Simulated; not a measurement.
Starting geometry of a relaxation of a model of amorphous Ge$_{14}$Sb$_{14}$Te$_{35}$, as a machine-learned potential (CHGNet) left it. It is a model cell: composition and starting density were chosen by hand, and all elements were melted together.

```yaml
crystal:
  lattice:
    - [12.82943, 0.00000, 0.00000]
    - [0.00000, 12.82943, 0.00000]
    - [0.00000, 0.00000, 12.82943]
  atoms:
    - { symbol: Ge, position: [0.84153, 0.02341, 0.36448] }
    - { symbol: Ge, position: [0.63740, 0.23888, 0.80481] }
    - { symbol: Ge, position: [0.26874, 0.59995, 0.90661] }
    - { symbol: Ge, position: [0.99252, 0.72207, 0.91105] }
    - { symbol: Ge, position: [0.71419, 0.85980, 0.63224] }
    - { symbol: Ge, position: [0.54387, 0.02091, 0.01666] }
    - { symbol: Ge, position: [0.49899, 0.72858, 0.42806] }
    - { symbol: Ge, position: [0.08611, 0.40270, 0.97856] }
    - { symbol: Ge, position: [0.84022, 0.23981, 0.53029] }
    - { symbol: Ge, position: [0.11999, 0.25283, 0.68851] }
    - { symbol: Ge, position: [0.47351, 0.41177, 0.56184] }
    - { symbol: Ge, position: [0.51557, 0.64152, 0.75361] }
    - { symbol: Ge, position: [0.86611, 0.41081, 0.62358] }
    - { symbol: Ge, position: [0.56117, 0.71376, 0.13421] }
    - { symbol: Sb, position: [0.01575, 0.69535, 0.58272] }
    - { symbol: Sb, position: [0.72924, 0.29833, 0.08466] }
    - { symbol: Sb, position: [0.13629, 0.58923, 0.22366] }
    - { symbol: Sb, position: [0.70824, 0.51686, 0.33845] }
    - { symbol: Sb, position: [0.20010, 0.88232, 0.35323] }
    - { symbol: Sb, position: [0.63055, 0.15003, 0.55495] }
    - { symbol: Sb, position: [0.53133, 0.01556, 0.24194] }
    - { symbol: Sb, position: [0.70878, 0.56937, 0.88442] }
    - { symbol: Sb, position: [0.93952, 0.71620, 0.21951] }
    - { symbol: Sb, position: [0.44465, 0.95617, 0.74679] }
    - { symbol: Sb, position: [0.15146, 0.96793, 0.82791] }
    - { symbol: Sb, position: [0.16622, 0.27219, 0.27030] }
    - { symbol: Sb, position: [0.99590, 0.13231, 0.04063] }
    - { symbol: Sb, position: [0.31833, 0.12922, 0.49258] }
    - { symbol: Te, position: [0.94441, 0.93953, 0.92650] }
    - { symbol: Te, position: [0.96558, 0.85751, 0.41352] }
    - { symbol: Te, position: [0.43868, 0.18207, 0.69582] }
    - { symbol: Te, position: [0.61178, 0.49930, 0.09564] }
    - { symbol: Te, position: [0.68516, 0.29537, 0.38616] }
    - { symbol: Te, position: [0.82988, 0.23580, 0.89573] }
    - { symbol: Te, position: [0.52202, 0.23382, 0.98487] }
    - { symbol: Te, position: [0.02457, 0.43715, 0.75742] }
    - { symbol: Te, position: [0.14844, 0.03528, 0.61308] }
    - { symbol: Te, position: [0.14577, 0.04673, 0.20427] }
    - { symbol: Te, position: [0.16155, 0.73629, 0.76226] }
    - { symbol: Te, position: [0.98556, 0.17848, 0.39169] }
    - { symbol: Te, position: [0.19716, 0.66563, 0.43330] }
    - { symbol: Te, position: [0.64397, 0.93631, 0.83949] }
    - { symbol: Te, position: [0.66511, 0.43997, 0.68906] }
    - { symbol: Te, position: [0.70116, 0.68603, 0.48270] }
    - { symbol: Te, position: [0.92314, 0.51842, 0.45558] }
    - { symbol: Te, position: [0.75048, 0.07967, 0.17646] }
    - { symbol: Te, position: [0.40531, 0.76784, 0.62076] }
    - { symbol: Te, position: [0.21238, 0.33158, 0.50009] }
    - { symbol: Te, position: [0.39473, 0.81995, 0.24267] }
    - { symbol: Te, position: [0.46756, 0.51151, 0.37994] }
    - { symbol: Te, position: [0.27034, 0.46471, 0.08295] }
    - { symbol: Te, position: [0.83004, 0.05924, 0.63701] }
    - { symbol: Te, position: [0.36956, 0.47964, 0.75493] }
    - { symbol: Te, position: [0.96769, 0.33991, 0.15559] }
    - { symbol: Te, position: [0.12928, 0.76294, 0.08692] }
    - { symbol: Te, position: [0.73510, 0.81453, 0.17937] }
    - { symbol: Te, position: [0.39097, 0.19050, 0.28368] }
    - { symbol: Te, position: [0.83651, 0.71092, 0.73963] }
    - { symbol: Te, position: [0.44420, 0.71801, 0.93610] }
    - { symbol: Te, position: [0.17221, 0.21569, 0.90362] }
    - { symbol: Te, position: [0.34435, 0.97967, 0.95811] }
    - { symbol: Te, position: [0.58460, 0.95108, 0.45979] }
    - { symbol: Te, position: [0.87250, 0.58269, 0.03206] }
```

Computed with PBE, scalar-relativistic without spin-orbit coupling, PAW (unnamed code default set, large-core Te) (plane waves to 420 eV). Sampling: one k-point at (1/4, 1/4, 1/4); Fermi-Dirac width 0.05 eV; no spin polarisation. The cell may change its shape at fixed volume.

Bonds are counted up to Ge-Ge 2.85 Å, Ge-Sb 3.20 Å, Ge-Te 3.06 Å, Sb-Sb 3.34 Å, Sb-Te 3.42 Å, Te-Te 3.31 Å.

Problem. What does the relaxation do?

Solution. The energy falls by 141 meV/atom in 56 steps, and the largest force component goes from 0.73 to 0.025 eV/Å. The calculation finished and met its thresholds. Stress components of up to 0.4 GPa stay. Mean coordination at one set of cut-offs (metal atoms count anions alone where O, N, F or Cl are present): Ge 4.07 to 3.43, Sb 4.71 to 4.79, Te 3.23 to 2.94.

Problem. Which 12 atoms move most, and how (Å, apart from the cell's own change and a common shift)?

Solution. 
```json
[
 {"atom": "Ge14", "dx": "-2.02", "dy": "-1.41", "dz": "0.11"},
 {"atom": "Te57", "dx": "0.59", "dy": "1.25", "dz": "0.58"},
 {"atom": "Te56", "dx": "-0.65", "dy": "-1.08", "dz": "-0.78"},
 {"atom": "Sb20", "dx": "0.78", "dy": "-0.52", "dz": "1.15"},
 {"atom": "Te44", "dx": "-0.04", "dy": "1.23", "dz": "-0.58"},
 {"atom": "Ge6", "dx": "1.17", "dy": "0.31", "dz": "0.55"},
 {"atom": "Sb23", "dx": "-0.30", "dy": "0.42", "dz": "-1.17"},
 {"atom": "Te52", "dx": "0.32", "dy": "-1.21", "dz": "0.06"},
 {"atom": "Te63", "dx": "-0.59", "dy": "-1.08", "dz": "0.16"},
 {"atom": "Te32", "dx": "-1.08", "dy": "-0.41", "dz": "-0.22"},
 {"atom": "Sb25", "dx": "-0.15", "dy": "-0.04", "dz": "1.17"},
 {"atom": "Sb28", "dx": "1.14", "dy": "-0.24", "dz": "0.01"}
]
```
